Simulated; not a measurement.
Structure of amorphous C100 (periodic cell):

```yaml
crystal:
  lattice:
    - [9.57086, 0.00000, 0.00000]
    - [0.00000, 9.57086, 0.00000]
    - [0.00000, 0.00000, 9.57086]
  atoms:
    - { symbol: C, position: [0.28237, 0.42040, 0.22744] }
    - { symbol: C, position: [0.18454, 0.98140, 0.16879] }
    - { symbol: C, position: [0.70398, 0.04660, 0.30686] }
    - { symbol: C, position: [0.83366, 0.87184, 0.54507] }
    - { symbol: C, position: [0.70128, 0.79668, 0.54947] }
    - { symbol: C, position: [0.43479, 0.00601, 0.85293] }
    - { symbol: C, position: [0.30211, 0.03716, 0.08594] }
    - { symbol: C, position: [0.75106, 0.29006, 0.06243] }
    - { symbol: C, position: [0.42017, 0.09783, 0.14003] }
    - { symbol: C, position: [0.87973, 0.89058, 0.24642] }
    - { symbol: C, position: [0.99983, 0.41054, 0.49609] }
    - { symbol: C, position: [0.25719, 0.83548, 0.93728] }
    - { symbol: C, position: [0.53665, 0.13237, 0.04826] }
    - { symbol: C, position: [0.56155, 0.13285, 0.60061] }
    - { symbol: C, position: [0.94973, 0.76274, 0.23814] }
    - { symbol: C, position: [0.20756, 0.28843, 0.26653] }
    - { symbol: C, position: [0.05316, 0.47661, 0.11124] }
    - { symbol: C, position: [0.95088, 0.82294, 0.62586] }
    - { symbol: C, position: [0.68283, 0.50377, 0.20458] }
    - { symbol: C, position: [0.72548, 0.90865, 0.26114] }
    - { symbol: C, position: [0.88704, 0.57931, 0.69377] }
    - { symbol: C, position: [0.24474, 0.76362, 0.06505] }
    - { symbol: C, position: [0.86495, 0.23506, 0.40156] }
    - { symbol: C, position: [0.13694, 0.69310, 0.39085] }
    - { symbol: C, position: [0.49345, 0.74580, 0.27537] }
    - { symbol: C, position: [0.78251, 0.36374, 0.80389] }
    - { symbol: C, position: [0.37804, 0.15695, 0.40208] }
    - { symbol: C, position: [0.23248, 0.21566, 0.40253] }
    - { symbol: C, position: [0.56317, 0.43133, 0.26983] }
    - { symbol: C, position: [0.68432, 0.12734, 0.83877] }
    - { symbol: C, position: [0.57954, 0.58636, 0.66045] }
    - { symbol: C, position: [0.43579, 0.63031, 0.16186] }
    - { symbol: C, position: [0.72891, 0.64252, 0.22721] }
    - { symbol: C, position: [0.76914, 0.34639, 0.40370] }
    - { symbol: C, position: [0.16110, 0.04676, 0.86095] }
    - { symbol: C, position: [0.13190, 0.93609, 0.76047] }
    - { symbol: C, position: [0.81384, 0.03227, 0.85310] }
    - { symbol: C, position: [0.05068, 0.93559, 0.64175] }
    - { symbol: C, position: [0.94871, 0.02046, 0.26446] }
    - { symbol: C, position: [0.35748, 0.29122, 0.60468] }
    - { symbol: C, position: [0.88748, 0.46606, 0.79502] }
    - { symbol: C, position: [0.08525, 0.68699, 0.79356] }
    - { symbol: C, position: [0.02020, 0.04477, 0.54666] }
    - { symbol: C, position: [0.19890, 0.51345, 0.15441] }
    - { symbol: C, position: [0.46230, 0.63840, 0.89808] }
    - { symbol: C, position: [0.52487, 0.67576, 0.02613] }
    - { symbol: C, position: [0.91037, 0.13386, 0.88506] }
    - { symbol: C, position: [0.16969, 0.80573, 0.82265] }
    - { symbol: C, position: [0.21330, 0.29413, 0.54717] }
    - { symbol: C, position: [0.33327, 0.53448, 0.69877] }
    - { symbol: C, position: [0.29002, 0.61861, 0.08323] }
    - { symbol: C, position: [0.56446, 0.43940, 0.67121] }
    - { symbol: C, position: [0.23468, 0.66945, 0.49640] }
    - { symbol: C, position: [0.96507, 0.70072, 0.70862] }
    - { symbol: C, position: [0.22491, 0.55133, 0.58158] }
    - { symbol: C, position: [0.45511, 0.13484, 0.28006] }
    - { symbol: C, position: [0.78868, 0.42384, 0.12822] }
    - { symbol: C, position: [0.54489, 0.08695, 0.90896] }
    - { symbol: C, position: [0.80797, 0.56174, 0.56613] }
    - { symbol: C, position: [0.63769, 0.19525, 0.70541] }
    - { symbol: C, position: [0.09873, 0.75823, 0.27605] }
    - { symbol: C, position: [0.05978, 0.13332, 0.91888] }
    - { symbol: C, position: [0.13700, 0.43399, 0.54889] }
    - { symbol: C, position: [0.45413, 0.93441, 0.71989] }
    - { symbol: C, position: [0.12179, 0.21407, 0.17767] }
    - { symbol: C, position: [0.64193, 0.77766, 0.22118] }
    - { symbol: C, position: [0.99125, 0.27011, 0.45770] }
    - { symbol: C, position: [0.29652, 0.99134, 0.93769] }
    - { symbol: C, position: [0.68818, 0.65130, 0.58686] }
    - { symbol: C, position: [0.11425, 0.55076, 0.84049] }
    - { symbol: C, position: [0.60893, 0.17391, 0.27910] }
    - { symbol: C, position: [0.10399, 0.17534, 0.49837] }
    - { symbol: C, position: [0.01387, 0.45076, 0.86906] }
    - { symbol: C, position: [0.63518, 0.31728, 0.34890] }
    - { symbol: C, position: [0.08110, 0.06789, 0.22015] }
    - { symbol: C, position: [0.44540, 0.19694, 0.52832] }
    - { symbol: C, position: [0.80124, 0.89330, 0.89174] }
    - { symbol: C, position: [0.85262, 0.46290, 0.47550] }
    - { symbol: C, position: [0.43542, 0.79070, 0.64751] }
    - { symbol: C, position: [0.18575, 0.83513, 0.17466] }
    - { symbol: C, position: [0.05375, 0.37299, 0.99654] }
    - { symbol: C, position: [0.91963, 0.51104, 0.14939] }
    - { symbol: C, position: [0.53297, 0.98524, 0.61196] }
    - { symbol: C, position: [0.63200, 0.76510, 0.05974] }
    - { symbol: C, position: [0.35100, 0.76163, 0.51199] }
    - { symbol: C, position: [0.78976, 0.24540, 0.90815] }
    - { symbol: C, position: [0.55524, 0.85131, 0.53258] }
    - { symbol: C, position: [0.66605, 0.34086, 0.71417] }
    - { symbol: C, position: [0.26039, 0.52265, 0.83768] }
    - { symbol: C, position: [0.41800, 0.40541, 0.66820] }
    - { symbol: C, position: [0.64169, 0.20515, 0.12058] }
    - { symbol: C, position: [0.34052, 0.56825, 0.94166] }
    - { symbol: C, position: [0.88737, 0.00935, 0.49140] }
    - { symbol: C, position: [0.45627, 0.65220, 0.72749] }
    - { symbol: C, position: [0.84320, 0.09138, 0.35971] }
    - { symbol: C, position: [0.08861, 0.24089, 0.02924] }
    - { symbol: C, position: [0.45774, 0.79010, 0.41043] }
    - { symbol: C, position: [0.87488, 0.64156, 0.21235] }
    - { symbol: C, position: [0.43134, 0.47531, 0.23037] }
    - { symbol: C, position: [0.72405, 0.82219, 0.96751] }
```

Method: PBE-D3(BJ), scalar-relativistic without spin-orbit coupling (plane waves to 420 eV, PAW). Neutral PBE cell, which sets geometry, pressure and energy: sampling: a 2×2×2 Γ-centred mesh; Fermi-Dirac width 0.01 eV; collinear spin, started from moments on atoms. In the spin-polarised cell the level spacing at the Fermi energy can part levels of unlike spin.

Preparation: random packing, a CHGNet melt and quench, and a DFT relaxation. The hot cell was widened where its pressure passed 15 GPa and was brought back towards the set density. It is the lowest in DFT energy of 2 quenches. It is a model cell: composition and starting density were chosen by hand, and all elements were melted together. The geometry includes D3(BJ) dispersion. A short ab initio anneal came between quench and relaxation. Its density started from a set value of 2.30 and ended at 2.27 g/cm³. The quench (nominally 820 K/ps over its main leg) was far faster than any real one, so the model tends to hold more defects than a real film. One small periodic cell is one sample of the glass; other quenches scatter about these values. The volume was free in the relaxation, at fixed shape.

Problem. Give the pressure, the energy against reference phases and the spacing of the highest filled and lowest empty levels.

Solution. 
| Quantity | Value |
|---|---|
| Pressure on a 2×2×2 Γ-centred mesh | -0.04 GPa |
| Largest force and stress component on that mesh (the relaxation ran on one k-point at (1/4, 1/4, 1/4)) | 0.33 eV/Å and 5.0 GPa |
| Energy relative to graphite (lowest mix at this level among the phases computed, not always the ambient ones) | 0.646 eV/atom |
| Level spacing at the Fermi energy on a 2×2×2 Γ-centred mesh (PBE) | 0.02 eV, about twice the smearing width |
| Net moment | 0.06 μB (unpaired spins of both signs, a broken-symmetry state) |

Problem. At PBE and the zone centre, how localised are the states just below and above the Fermi level (participation number: the atoms over which a state spreads)?

Solution. These states come from a run at Γ alone, which lost its moments and has a level spacing of 0.27 eV, unlike the run on the 2×2×2 mesh. The highest filled state is spread over 50.8 atoms' worth, largest on C85, with weights by element (charge in smoothed Voronoi cells) C 1.00. The lowest empty state is spread over 36.2 atoms' worth, largest on C5, with weights by element (charge in smoothed Voronoi cells) C 1.00.

On the 2×2×2 mesh, the levels at the Fermi energy are partly filled. So small a spacing in one fast-quenched cell at PBE doesn't show the material to be a metal.

Cut-offs for bonds: C-C 1.80 Å.

A PBE run started with 1 μB on atoms that lack a bond or may hold spare charge kept moments and lay lower, so the cell was relaxed again with them.
